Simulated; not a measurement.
## Polar-o HfO₂ (polar orthorhombic, Pca2₁): properties by level of theory

| level (code) | volume per atom (Å³/atom) | enthalpy of formation (eV/atom) |
|---|---|---|
| LDA | 10.73 | -3.851 |
| PBE | 11.41 | -3.433 |
| PBEsol | 11.02 | -3.545 |

The program's density-functional and Hartree–Fock values are scalar-relativistic unless marked +SOC, with PAW data made under PBE.

This is the ferroelectric phase known from thin films; bulk HfO₂ is monoclinic at ambient conditions. The cell was relaxed at each level. Enthalpies of formation are static-lattice values at 0 K against hcp Hf and O₂ gas, with no zero-point or thermal term and no fitted correction.

The program is a quantum-chemistry and plane-wave code.
